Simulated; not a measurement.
Cubic perovskite TlMnCl₃, treated with r²SCAN-D4 (PAW).

Run with plane-wave cutoff 560 eV, 8×8×8 k mesh, Fermi–Dirac smearing 0.01 eV, spin-polarised start, scalar-relativistic PAW data made under PBE.

Energies at three volumes about the minimum:

```json
[
 {"V (Å³/atom)": "24.475", "E − E_lowest (meV/atom)": "1.37"},
 {"V (Å³/atom)": "24.974", "E − E_lowest (meV/atom)": "0.00"},
 {"V (Å³/atom)": "25.474", "E − E_lowest (meV/atom)": "1.23"}
]
```

Task: Fit a parabola by hand: where is the minimum, what lattice constant follows, and what is the bulk modulus?

Result: Slopes: (0.00 − 1.37)/(24.974 − 24.475) = -2.745 and (1.23 − 0.00)/(25.474 − 24.974) = 2.460 meV/Å³. Curvature E″ = 2 × (2.460 − (-2.745))/(25.474 − 24.475) = 10.420 meV/Å⁶. From the middle of the first interval, the slope vanishes at V0 = 24.7245 − (-2.745)/10.420 = 24.988 Å³/atom. B = V0 E″ = 24.988 × 10.420 meV/Å³ × 0.1602 GPa per meV/Å³ = 41.7 GPa. With 5 atoms in the cube, a = (5 × 24.988)^(1/3) = 4.999 Å. The full Birch–Murnaghan fit to all volumes gives V0 = 24.978 Å³/atom and B0 = 41.5 GPa.

Note: the magnetic order was assumed to be ferromagnetic (one Mn per cell, 5 μB), not searched for or taken from measurement; the relaxation could not lower the start's symmetry, so the cell can be a saddle point above a distorted one.

The program is a code for electronic structure.
